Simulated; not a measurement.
Base system: CdTe in the zinc blende structure (space group F-43m, No. 216; a = 6.6180 Å).

The other end (x = 1) is HgTe in the zinc blende structure (space group F-43m, No. 216): 36.77 Å³/atom, gap zero.

Level of theory: PBE (PAW; 420 eV plane waves; without spin-orbit coupling).

For the base:

```
Item        Value
--------  -------
Band gap  0.59 eV
```

Now apply this change: a fraction x = 0.5 of the Cd sites is given to Hg, ordered in a cell of 8 atoms (starting symmetry Pmn2_1) and fully relaxed.

Starting cell:

```xyz
8
Lattice="0.0000 -3.3172 -3.3172 -6.6344 0.0000 0.0000 0.0000 6.6344 -6.6344" Properties=species:S:1:pos:R:3 pbc="T T T"
Te    -1.6586     4.9758    -8.2930
Te    -4.9758     4.9758    -4.9758
Te    -1.6586     1.6586    -4.9758
Te    -4.9758     1.6586    -1.6586
Cd     0.0000     0.0000     0.0000
Cd    -3.3172     3.3172    -6.6344
Hg     0.0000     0.0000    -6.6344
Hg    -3.3172     0.0000    -3.3172
```

Task: Predict the new mean first-shell distances, band gap and deviation of the volume from the linear.

Result: The mean first-shell distances is Cd–Te 2.868 Å (end compound 2.866 Å), Hg–Te 2.878 Å (end compound 2.880 Å); the band gap changes from 0.59 eV to zero; the deviation of the volume from the linear (Vegard-type) interpolation is 0.0 %.

These are small ordered cells, not random alloys; other orderings at the same x differ. Spin-orbit coupling, missing from the scalar runs, can matter with Hg and Te. Whether these cells are dynamically stable was not tested. All final runs are without spin polarisation. Gaps under 0.05 eV, about the width of the smearing, are given as zero. The zero or small gap of CdHgTe2 and HgTe can change with the level of theory.
